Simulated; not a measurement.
The parent structure is TiB2 (space group P6/mmm, No. 191; a = 3.032 Å, c = 3.224 Å; relaxed with 0.1 eV smearing). Axes: x lies along a and z along c of the hexagonal cell.

All numbers come from DFT with PBE, PAW potentials and a 420 eV plane-wave cutoff, no spin-orbit coupling.

For the base:

The shortest interatomic distance is 1.751 Å.

Perturbation: a pure shear with ε_xz = ε_zx = 0.0057; the atoms relax in the strained cell.

Task: Predict the new stress and shortest interatomic distance.

Result: The stress (xx, yy, zz, yz, xz, xy; compression positive) is (0.1, 0.0, 0.1, 0.0, -2.9, 0.0) GPa; the shortest interatomic distance is still 1.751 Å.

Whether these cells are dynamically stable was not tested. All final runs are without spin polarisation.
